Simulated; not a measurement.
Start from ScAl3 in the Cu3Au type structure (space group Pm-3m, No. 221; relaxed with 0.1 eV smearing).

```
ScAl3
1.0
    4.03268     0.00000     0.00000
    0.00000     4.03268     0.00000
    0.00000     0.00000     4.03268
Sc Al
1 3
Cartesian
  0.00000   0.00000   0.00000
  0.00000   2.01634   2.01634
  2.01634   0.00000   2.01634
  2.01634   2.01634   0.00000
```

Cartesian axes are those of the cell as printed.

Level of theory: LDA, scalar-relativistic without spin-orbit coupling.

Strains are applied to the cell and any free atomic positions relax; under biaxial strain the out-of-plane vector relaxes too.

One change was made to it. Results:

```json
[
 {"quantity": "pressure (mean of the normal stresses, compression positive)", "base": "0.0 GPa", "after": "4.0 GPa"},
 {"quantity": "energy relative to the base (free energy F)", "base": "0 meV/atom", "after": "+14 meV/atom"},
 {"quantity": "shortest interatomic distance", "base": "2.852 Å", "after": "2.783 Å"}
]
```

**Question.** What was done to the base?
(A) biaxial strain −3.00 %, plane normal [001], relaxed out of plane
(B) biaxial strain −1.80 %, plane normal [001], relaxed out of plane
(C) biaxial strain −1.20 %, plane normal [001], relaxed out of plane
(D) biaxial strain −2.40 %, plane normal [001], relaxed out of plane
(E) biaxial strain −0.60 %, plane normal [001], relaxed out of plane

**Answer.** D, biaxial strain −2.40 %, plane normal [001], relaxed out of plane. For comparison, the energy relative to the base in the other runs: biaxial strain −1.20 %, plane normal [001], relaxed out of plane gives +3.4 meV/atom; biaxial strain −0.60 %, plane normal [001], relaxed out of plane gives +0.8 meV/atom; biaxial strain −1.80 %, plane normal [001], relaxed out of plane gives +7.8 meV/atom; biaxial strain −3.00 %, plane normal [001], relaxed out of plane gives +23 meV/atom.

No phonon test of stability was made. The final runs are not spin-polarised.
